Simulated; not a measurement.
Take Li$_{2}$S in the anti-fluorite structure (space group Fm-3m, No. 225; a = 5.706 Å) as the base. Axes: x, y, z lie along the cube axes.

Method: PBE, no SOC.

Base values:

| Property | Result |
|---|---|
| Smallest direct gap | 4.25 eV |
| Shortest interatomic distance | 2.471 Å |
| Valley order | X along ⟨100⟩ 3.39 eV; Γ 4.25 eV |
| Valence-band top at Γ | 0.00, 0.00, 0.00 eV |

It is then changed as follows: biaxial strain −3.00 %, plane normal [001], relaxed out of plane (Cartesian); in-plane vectors clamped, the third vector and the atoms free.

Q: Predict the new smallest direct gap, shortest interatomic distance, valley order and valence-band top at Γ.

A: The smallest direct gap increases by 0.18 eV (4.25 eV → 4.43 eV); the shortest interatomic distance decreases by 0.037 Å, from 2.471 Å to 2.434 Å; the valley order (the lowest conduction-band minima on the path, energy above the VBM, named in the base's zone) goes from X along ⟨100⟩ 3.39 eV; Γ 4.25 eV to X along [100] 3.24 eV; X along [001] 3.44 eV; Γ 4.43 eV; the valence-band top at Γ (three highest levels, from the VBM) goes from 0.00, 0.00, 0.00 eV to 0.00, 0.00, -0.16 eV.

Whether these cells are dynamically stable was not tested.
